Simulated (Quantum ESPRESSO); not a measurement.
Input and output of a self-consistent single point for CdIn (P-6m2, 2 atoms in the cell) (Quantum ESPRESSO)

Method: PBEsol, GBRV 1.5 ultrasoft (PBESOL) pseudopotentials (plane waves; Quantum ESPRESSO 7.5).

Input:

```fortran
&CONTROL
    calculation = 'scf'
    prefix = 'CdIn'
    outdir = './out'
    pseudo_dir = './'
    tprnfor = .true.
    tstress = .true.
/
&SYSTEM
    ibrav = 4
    celldm(1) = 6.082296391
    celldm(3) = 1.83810438257
    nat = 2
    ntyp = 2
    ecutwfc = 40
    ecutrho = 200
    occupations = 'smearing'
    smearing = 'fd'
    degauss = 0.0073499
/
&ELECTRONS
    conv_thr = 1.0d-9
    mixing_beta = 0.7
/
ATOMIC_SPECIES
Cd   112.4140  cd_pbesol_v1.uspp.F.UPF
In   114.8180  in_pbesol_v1.4.uspp.F.UPF
ATOMIC_POSITIONS {alat}
Cd    0.000000000    0.000000000    0.919052191
In    0.500000000    0.288675135    0.000000000
K_POINTS {automatic}
8 8 4  0 0 0
```

Log, with long lists cut:

```
     G-vector sticks info
     --------------------
     sticks:   dense  smooth     PW     G-vecs:    dense   smooth      PW
     Sum         511     421    121                17097    12237    2089

     bravais-lattice index     =            4
     lattice parameter (alat)  =       6.0823  a.u.
     unit-cell volume          =     358.1818 (a.u.)^3
     number of atoms/cell      =            2
     number of atomic types    =            2
     number of electrons       =        25.00
     number of Kohn-Sham states=           17
     kinetic-energy cutoff     =      40.0000  Ry
     charge density cutoff     =     200.0000  Ry
     scf convergence threshold =      1.0E-09
     mixing beta               =       0.7000
     number of iterations used =            8  plain     mixing
     Exchange-correlation= SLA  PW   PSX  PSC
                           (   1   4  10   8   0   0   0)

     crystal axes: (cart. coord. in units of alat)
               a(1) = (   1.000000   0.000000   0.000000 )
               a(2) = (  -0.500000   0.866025   0.000000 )
               a(3) = (   0.000000   0.000000   1.838104 )

     reciprocal axes: (cart. coord. in units 2 pi/alat)
               b(1) = (  1.000000  0.577350 -0.000000 )
               b(2) = (  0.000000  1.154701  0.000000 )
               b(3) = (  0.000000 -0.000000  0.544039 )

     ./cd_pbesol_v1.uspp.F.UPF
     Pseudo is Ultrasoft + core correction, Zval = 12.0
     Using radial grid of  889 points,  6 beta functions with:
     Q(r) pseudized with  6 coefficients,  rinner =    1.000   1.000   1.000
                                                       1.000   1.000

     ./in_pbesol_v1.4.uspp.F.UPF
     Pseudo is Ultrasoft + core correction, Zval = 13.0
     Using radial grid of  889 points,  6 beta functions with:
     Q(r) pseudized with  6 coefficients,  rinner =    1.400   1.400   1.400
                                                       1.400   1.400

     atomic species   valence    mass     pseudopotential
     Cd               12.00   112.41400     Cd( 1.00)
     In               13.00   114.81800     In( 1.00)

     12 Sym. Ops. (no inversion) found

   Cartesian axes

     site n.     atom                  positions (alat units)
         1        Cd     tau(   1) = (   0.0000000   0.0000000   0.9190522  )
         2        In     tau(   2) = (   0.5000000   0.2886751   0.0000000  )

     number of k points=    30  Fermi-Dirac smearing, width (Ry)=  0.0073
                       cart. coord. in units 2pi/alat
        k(    1) = (   0.0000000   0.0000000   0.0000000), wk =   0.0078125
        k(    2) = (   0.0000000   0.0000000   0.1360097), wk =   0.0156250
        k(    3) = (   0.0000000   0.0000000  -0.2720194), wk =   0.0078125
   [... 27 lines left out ...]

     Dense  grid:    17097 G-vectors     FFT dimensions: (  27,  27,  54)

     Smooth grid:    12237 G-vectors     FFT dimensions: (  25,  25,  45)

     Initial potential from superposition of free atoms

     starting charge      23.0000, renormalised to      25.0000

     negative rho (up, down):  2.247E-02 0.000E+00

     Self-consistent Calculation

     iteration #  1     ecut=    40.00 Ry     beta= 0.70
     Davidson diagonalization with overlap
     ethr =  1.00E-02,  avg # of iterations =  3.5

     negative rho (up, down):  1.789E-02 0.000E+00

     total energy              =    -246.02125155 Ry
     estimated scf accuracy    <       3.40444077 Ry

     iteration #  2     ecut=    40.00 Ry     beta= 0.70
     Davidson diagonalization with overlap
     ethr =  1.00E-02,  avg # of iterations =  2.6

     negative rho (up, down):  2.080E-02 0.000E+00

     total energy              =    -247.16667803 Ry
     estimated scf accuracy    <       2.33192862 Ry

     iteration #  3     ecut=    40.00 Ry     beta= 0.70
     Davidson diagonalization with overlap
     ethr =  9.33E-03,  avg # of iterations =  2.3

     negative rho (up, down):  2.091E-02 0.000E+00

     total energy              =    -247.61396237 Ry
     estimated scf accuracy    <       0.21182447 Ry

   [... 5 blocks of this kind left out ...]

     iteration #  9     ecut=    40.00 Ry     beta= 0.70
     Davidson diagonalization with overlap
     ethr =  7.94E-10,  avg # of iterations =  2.0

     negative rho (up, down):  2.092E-02 0.000E+00

     total energy              =    -247.65654073 Ry
     estimated scf accuracy    <          4.5E-09 Ry

     iteration # 10     ecut=    40.00 Ry     beta= 0.70
     Davidson diagonalization with overlap
     ethr =  1.79E-11,  avg # of iterations =  4.4

     negative rho (up, down):  2.092E-02 0.000E+00

     End of self-consistent calculation

          k = 0.0000 0.0000 0.0000 (  1523 PWs)   bands (ev):

    -5.4576  -5.3637  -5.3637  -5.1301  -5.1301   0.2273   0.5334   0.6115
     0.6115   0.9843   0.9843   5.2505   6.2765  18.0080  19.7057  19.7057
    21.3234

          k = 0.0000 0.0000 0.1360 (  1523 PWs)   bands (ev):

    -5.4559  -5.3637  -5.3637  -5.1303  -5.1303   0.2956   0.6122   0.6122
     0.7040   0.9838   0.9838   3.6477   8.5154  15.3015  19.8169  19.8169
    21.3211

   [... 28 blocks of this kind left out ...]

     the Fermi energy is     9.2996 ev

!    total energy              =    -247.65654073 Ry
     estimated scf accuracy    <          1.4E-10 Ry
     smearing contrib. (-TS)   =      -0.00222747 Ry
     internal energy E=F+TS    =    -247.65431326 Ry

     The total energy is F=E-TS. E is the sum of the following terms:
     one-electron contribution =     -66.56781492 Ry
     hartree contribution      =      55.07935653 Ry
     xc contribution           =     -76.32464159 Ry
     ewald contribution        =    -159.84121328 Ry

     convergence has been achieved in  10 iterations

     negative rho (up, down):  2.092E-02 0.000E+00

     Forces acting on atoms (cartesian axes, Ry/au):

     atom    1 type  1   force =     0.00000000   -0.00000000    0.00000000
     atom    2 type  2   force =     0.00000000    0.00000000    0.00000000

     Total force =     0.000000     Total SCF correction =     0.000000

     negative rho (up, down):  2.092E-02 0.000E+00
          total   stress  (Ry/bohr**3)                   (kbar)     P=      -44.29
  -0.00032236   0.00000000  -0.00000000          -47.42        0.00       -0.00
   0.00000000  -0.00032236  -0.00000000            0.00      -47.42       -0.00
  -0.00000000  -0.00000000  -0.00025849           -0.00       -0.00      -38.02

   JOB DONE.
```

The run converged in 10 iterations.

The starting cell comes from a database of computed structures (which also holds hypothetical and non-ambient phases and stackings), without a prior relaxation at this level. Its lattice was rescaled by a random factor within 2.5 % of one. With a pressure of about -4 GPa the cell is away from its equilibrium volume at this level.
